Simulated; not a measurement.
**MgSe: pressure series**

Base system: MgSe in the rock salt structure (space group Fm-3m, No. 225; a = 5.391 Å).

Cell and atoms are relaxed at each pressure.

Level of theory: LDA (PAW, no spin-orbit coupling).

```csv
pressure (GPa),band gap (eV)
-2,1.67
-1,1.69
0,1.72
0.9,1.74
2.1,?
4.5,1.81
9,1.89
15,1.97
```

Task: Fit E_g = E₀ + αP + βP² to the rows shown and predict the withheld row.

Result: Least squares on the printed values gives E₀ = 1.72 eV, α = 22.8 meV/GPa, β = -0.40 meV/GPa² (largest residual 0.00 eV); this predicts 1.76 eV, and the run gives 1.76 eV, in agreement.

Load acts through the strain it causes; cell and atoms are relaxed under it. No phonon test of stability was made. Competing high-pressure phases were not computed.
